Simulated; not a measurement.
Input:

End structure of a slab of composition AlN (6 atoms a cell, 4.3 Å from the lowest to the highest atom), a constructed model, named by its composition alone, at the in-plane lattice given:

```
CELL_PARAMETERS angstrom
      3.24240     0.00000     0.00000
     -1.62120     2.80800     0.00000
      0.00000     0.00000    21.50000
ATOMIC_POSITIONS crystal
  Al 0.33333 0.66667 0.37623
  N  0.66667 0.33333 0.37188
  N  0.33333 0.66667 0.47302
  Al 0.66667 0.33333 0.47303
  Al 0.33333 0.66667 0.56983
  N  0.66667 0.33333 0.57415
```

Set-up: 6 atoms; mesh 9x9x1; 0.025 eV smearing; dipole correction on; all atoms relaxed; symmetry of the start imposed; no spin, no spin-orbit, no U.

### Question
Estimate the gap of the slab on its k-mesh that PBE run with an electronic-structure code returns for this input.

### Answer
3.44 eV

### Question
Predict the highest filled level below the top vacuum level from PBE.

### Answer
5.46 eV
